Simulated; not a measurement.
**fcc Cu: the defect Cu vacancy + Ti on the Cu site (V_Cu+Ti_Cu)**

These are PBE, PAW (plane waves to 420 eV) values and carry that method's errors. Details: 32-site cell; 6×6×6 shifted k-points; start: the Cu site; Cu 2.57 Å away; no Hubbard U; energies good to tenths of an eV; the relaxation kept the symmetry of the starting site; relaxed from one start, so a lower configuration may exist.

Neighbours after relaxation, in Å: of the emptied site: Ti 2.40, Cu 2.51, Cu 2.51, Cu 2.53, Cu 2.53, Cu 2.53, Cu 2.53, Cu 2.53 (the shell may go on); of the Ti atom: Cu 2.55, Cu 2.55, Cu 2.55, Cu 2.55, Cu 2.59, Cu 2.59, Cu 2.65, Cu 2.65 (the shell may go on).

Formation energies E_f are those of the neutral cell. Chemical conditions: host crystal and elements as references (Δμ(Cu) = 0.00 eV, Δμ(Ti) = 0.00 eV; Ti taken from its element, since no compound that bounds it was computed at this level; only phases computed here count, gases as isolated molecules at 0 K). Reference phases: Cu: fcc Cu, Ti: hcp Ti.

The name describes the start; the neighbours show where the atoms ended.

```json
[
 {"charge": "0", "moment (μB)": "not spin-polarised", "point group": "C2v", "largest move off a lattice site (Å)": "0.17", "E_f, host crystal and elements as references (eV)": "1.18"}
]
```

Point groups are those of the whole cell at tolerances of 0.03 and 0.1 Å ("near" where only the looser one holds); none is given for unsettled states.

All states together cost very roughly 40 core-minutes.
